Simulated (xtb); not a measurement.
xtb 6.7.1, GFN2-xTB: Cd(acac)(fmdH)(NH3)2 (CC1=CC(C)=[O]->[Cd]2(<-[NH3])(<-[NH3])([NH]C=[NH]->2)[O]1), 29 atoms. The geometry is a generated start, not checked to be a minimum at this level.

method: GFN2-xTB
--acc: 1 (default)
--etemp (K): 300 (default)
detailed input (--input): none: ANC optimiser, Lindh (1995) Hessian, microcycle=20, maxdispl=1.0, hlow=0.01 (default)
basis functions: 68
valence electrons: 74

```xyz
29

Cd     0.5326     0.5625     0.9048
C     -2.4784     1.1847    -2.2840
C     -1.2844     0.5561    -1.5820
C     -1.0280    -0.7954    -1.8481
C     -0.0065    -1.5514    -1.2680
C      0.0530    -3.0283    -1.6315
O      0.8773    -1.1293    -0.4762
O     -0.6132     1.3057    -0.8292
H     -2.8401     0.5702    -3.1018
H     -3.2780     1.3189    -1.5583
H     -2.2022     2.1683    -2.6564
H     -1.6993    -1.3044    -2.5225
H     -0.4165    -3.6029    -0.8352
H     -0.4612    -3.2372    -2.5631
H      1.0910    -3.3436    -1.7060
C     -0.9405     1.0785     2.8989
N     -1.0540    -0.0636     2.2743
N      0.0085     1.8955     2.5309
H     -1.6190     1.3383     3.7270
H     -1.8211    -0.6462     2.5951
H      0.0451     2.7636     3.0508
N      2.2775    -0.6948     2.0723
H      2.2565    -1.4964     1.4519
H      1.8942    -0.9711     2.9672
H      3.2382    -0.4023     2.2017
N      2.2479     1.7640    -0.2512
H      1.6074     2.3771    -0.7446
H      2.5844     1.0742    -0.9130
H      3.0285     2.3094     0.0963
```

Charge 0 and multiplicity 1 are set for this test and not shown to be the ground state.

The structure is relaxed from this start with --opt LEVEL for the levels crude, sloppy, loose, lax, normal, tight, vtight, extreme, once each. Up to the end of the extreme run atoms move by at most 0.73 Å along an axis.

Task: What is the loosest level that ends within 5 meV of the extreme run, and how many cycles does it take?

Result: normal: 22 cycles against 57, ending 3.1 meV above.

```
level    cycles  energy above the extreme run (meV)  gradient norm (eV/Å)
-------  ------  ----------------------------------  --------------------
crude         1                                  24                  0.11
sloppy        1                                  24                  0.11
loose         1                                  24                  0.11
lax           1                                  24                  0.11
normal       22                                 3.1                 0.018
tight        43                               0.040                0.0091
vtight       50                          under 0.01                0.0031
extreme      57                                   —                0.0013
```
